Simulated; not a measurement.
```
CELL_PARAMETERS angstrom
      7.01270     0.00000     0.00000
      0.00000     6.67414     0.00000
      0.00000     0.00000    20.24019
ATOMIC_POSITIONS crystal
  Ga 0.99998 0.00084 0.00017
  As 0.00031 0.37520 0.99986
  Ga 0.66668 0.50084 0.00017
  As 0.66636 0.87520 0.99986
  Ga 0.50028 0.00102 0.10011
  As 0.50000 0.37530 0.10019
  Ga 0.16639 0.50102 0.10011
  As 0.16667 0.87530 0.10019
  Ga 0.99999 0.00140 0.20020
  As 0.00011 0.37554 0.20025
  Ga 0.66668 0.50140 0.20020
  As 0.66656 0.87554 0.20025
  Ga 0.49998 0.00149 0.30031
  As 0.50010 0.37562 0.30030
  Ga 0.16668 0.50149 0.30031
  As 0.16656 0.87562 0.30030
  Ga 0.99998 0.00149 0.40038
  As 0.00010 0.37562 0.40039
  Ga 0.66668 0.50149 0.40038
  As 0.66656 0.87562 0.40039
  Ga 0.49999 0.00140 0.50049
  As 0.50011 0.37554 0.50044
  Ga 0.16668 0.50140 0.50049
  As 0.16656 0.87554 0.50044
  Ga 0.00028 0.00102 0.60058
  As 0.00000 0.37530 0.60050
  Ga 0.66639 0.50102 0.60058
  As 0.66667 0.87530 0.60050
  Ga 0.49998 0.00084 0.70052
  As 0.50031 0.37520 0.70083
  Ga 0.16668 0.50084 0.70052
  As 0.16636 0.87520 0.70083
  Al 0.99967 0.00021 0.80063
  As 0.99928 0.37339 0.80064
  Al 0.66699 0.50021 0.80063
  As 0.66738 0.87339 0.80064
  Al 0.49967 0.00021 0.90006
  As 0.49928 0.37339 0.90005
  Al 0.16699 0.50021 0.90006
  As 0.16738 0.87339 0.90005
```

Methods: PBE (plane waves to 420 eV, PAW); HSE06 (plane waves to 420 eV, PAW). Geometries and values that name no level are of the first. Scalar-relativistic, without spin–orbit coupling; PBE gaps are too small against experiment. Its k-point mesh 5×5×2, Fermi–Dirac width 0.01 eV. HSE06 ran on meshes of its own (3×3×1); its edges and gaps are taken over the mesh and over extra points off it, mostly where PBE has its edges.

This cell holds two materials in layers. Name them, and give its gap.

A (11-20) superlattice of 8 layers of GaAs and 2 of AlAs (both in the wurtzite type), in-plane lattice that of GaAs; the cell holds Ga16As20Al4 (GaAs and AlAs held in this type, which need not be the stable form).
| Quantity | Value |
|---|---|
| strain of bulk AlAs held on this lattice, in plane and along the normal | +0.19 and +0.47 %, then -0.17 % |
| PBE gap of the superlattice over the mesh and listed points off it | 0.45 eV |
| HSE06 gap of the superlattice over the mesh and listed points off it | 1.28 eV |
